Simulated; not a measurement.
The parent structure is MoS$_{2}$ in the 3R-MoS2 type structure (space group R3m, No. 160; layered, stacked along the Cartesian z axis).

```
MoS2
1.0
    1.57655     0.91022     5.99710
   -1.57655     0.91022     5.99710
    0.00000    -1.82045     5.99710
Mo S
1 2
Cartesian
  0.00000   0.00000   0.00031
  0.00000   0.00000  13.55729
  0.00000   0.00000  10.43019
```

Cartesian axes are those of the cell as printed.

It is then changed as follows: uniaxial strain ε_yy = +1.26 %, all other strain components held at zero, atoms relaxed at fixed cell.

The values are results of an electronic-structure code, PBE-D3(BJ), PAW, cutoff 420 eV, spin-orbit coupling left out, not measurements.

**Question.** Give the band edges at the high-symmetry points of the new zone, measured from its valence-band maximum.

**Answer.** 
```json
[
 {"point": "Γ", "valence edge (eV)": "-1.08", "conduction edge (eV)": "1.83"},
 {"point": "C", "valence edge (eV)": "-0.84", "conduction edge (eV)": "0.86"},
 {"point": "C₂", "valence edge (eV)": "-0.84", "conduction edge (eV)": "0.86"},
 {"point": "Y₂", "valence edge (eV)": "-1.43", "conduction edge (eV)": "1.41"},
 {"point": "M₂", "valence edge (eV)": "-1.62", "conduction edge (eV)": "1.47"},
 {"point": "D", "valence edge (eV)": "-0.87", "conduction edge (eV)": "0.92"},
 {"point": "D₂", "valence edge (eV)": "-0.87", "conduction edge (eV)": "0.92"},
 {"point": "A", "valence edge (eV)": "0.00", "conduction edge (eV)": "1.96"},
 {"point": "L₂", "valence edge (eV)": "-1.38", "conduction edge (eV)": "1.41"},
 {"point": "V₂", "valence edge (eV)": "-1.55", "conduction edge (eV)": "1.47"}
]
```

The gap is 0.76 eV, indirect, A → Γ–C (56 % along).

No phonon test of stability was made. k-point labels follow each cell's own Brillouin zone.
